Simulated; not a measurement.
# CH3 on the 1x1 (111) surface of fcc Pd, one in a 2x2 cell, started at the site 'top Pd'

The numbers are results of PBE (plane waves to 420 eV, PAW), not measurements.

Slab: 20 atoms, 6.8 Å thick at the start under the adsorbate (thin: gaps and levels are the slab's own); k 6x6x1, smearing 0.1 eV, dipole-corrected; 8 atoms held, the rest relaxed; held to the start's symmetry, so lower structures may exist; spin-polarised, no spin-orbit, no U, no dispersion correction. The starting moment vanished. At the end it is bonded to Pd. In PBE it is, or lies within 0.03 eV of, the lowest of the starts that converged.

```json
{
 "adsorption energy against CH4(g) − ½ H2(g)": "0.72 eV",
 "work_function_of_the_top_face": "4.66 eV",
 "change_of_the_work_function": "-0.58 eV",
 "change_of_the_step_from_the_bottom_to_the_top_vacuum_level_against_the_clean_slab": "-0.58 eV",
 "energy_released_by_relaxation": "0.13 eV",
 "height of the binding atom over the mean of the host atoms within 0.3 Å of the top one": "2.171 Å",
 "magnetic_moment_of_the_cell": "0.00 μB",
 "nearest_host_atoms_of_the_binding_atom": "Pd at 2.05 Å, Pd at 3.56 Å, Pd at 3.56 Å",
 "largest_move_of_a_host_atom": "0.15 Å",
 "cost": "roughly 21 core-minutes"
}
```

A negative adsorption energy means that the adsorbate is more stable on the surface than in its reference.
